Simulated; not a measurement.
Response to strain in GaAs

Consider GaAs in the zinc blende structure (space group F-43m, No. 216; a = 5.667 Å). Axes: x, y, z lie along the cube axes.

Strains are applied to the cell and any free atomic positions relax.

Level of theory: r2SCAN, no spin-orbit coupling.

Candidates:
(a) uniaxial strain ε_zz = −0.50 %
(b) uniaxial strain ε_zz = −1.00 %
(c) uniaxial strain ε_zz = −1.50 %
(d) uniaxial strain ε_zz = −3.00 %
(e) uniaxial strain ε_zz = −2.50 %

Notes on the quantities. energy relative to the base: free energy F.

Order them by energy relative to the base, highest first.

(d) uniaxial strain ε_zz = −3.00 % (+7.7 meV/atom), (e) uniaxial strain ε_zz = −2.50 % (+5.3 meV/atom), (c) uniaxial strain ε_zz = −1.50 % (+1.9 meV/atom), (b) uniaxial strain ε_zz = −1.00 % (+0.8 meV/atom), (a) uniaxial strain ε_zz = −0.50 % (+0.2 meV/atom)

No phonon test of stability was made.
